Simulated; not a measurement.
## Step by step: energy of configuration A over configuration B

We look at the energy of configuration A over configuration B. The value is E(A) − E(B).

A: a slab of IrO2 (rutile, P4₂/mnm) cut along (110), 53 atoms, rectangular cell of 6.34 × 6.37 Å (40.4 Å²), symmetry Pm within 0.02 Å, 13.3 Å thick under 16 Å of vacuum, in-plane vectors held at the crystal's; planes from bottom to top: O2 | Ir4O4 | O2 × 2 | Ir4O4 | O2 × 2 | Ir4O4 | O2 × 2 | Ir4O4 | O2 | CH4, its two faces unlike (dipole correction applied); added, foreign or displaced atoms, above the top plane: CH3 bound through C to 1 Ir at 2.06 Å; H bound to 1 O at 0.98 Å; partly filled levels (a metallic host or states in the gap) with PBE; spin state with PBE: run without spin.

B: a slab of IrO2 (rutile, P4₂/mnm) cut along (110), 53 atoms, rectangular cell of 6.34 × 6.37 Å (40.4 Å²), symmetry Pm within 0.02 Å, 13.8 Å thick under 17 Å of vacuum, in-plane vectors held at the crystal's; planes from bottom to top: O2 | Ir4O4 | O2 × 2 | Ir4O4 | O2 × 2 | Ir4O4 | O2 × 2 | Ir4O4 | O2 | CH2 | H2, its two faces unlike (dipole correction applied); added, foreign or displaced atoms, above the top plane: CH4 bound through H to 1 Ir at 1.86 Å; partly filled levels (a metallic host or states in the gap) with PBE; spin state with PBE: run without spin.

Method: PAW, neutral cells at 0 K with nuclei at rest, on structures from PBE+D3(BJ). The program runs with its PAW set soft_1. Larger cells are relaxed from a start prepared with the learned potential CHGNet, on a coarser mesh till forces fall under 0.03 eV/Å, which some starts already meet. Spin-orbit coupling is left out. The d electrons get no Hubbard U. Cell A has symmetry Pm within 0.02 Å and got no random move, so less symmetric positions, which may lie lower, weren't tried. Cell B has symmetry Pm within 0.02 Å and got no random move, so less symmetric positions, which may lie lower, weren't tried.

Total energies of the cells in eV, at zero smearing width. They compare only within one column; the weights balance every element.

| cell | atoms | weight | PBE+D3(BJ) |
|---|---|---|---|
| A: IrO2(110) slab with CH3 + H | 53 | +1 | -209426.52241 |
| B: IrO2(110) slab with CH4 | 53 | −1 | -209425.43505 |

PBE+D3(BJ): (-209426.52241) − (-209425.43505) = -1.087 eV.
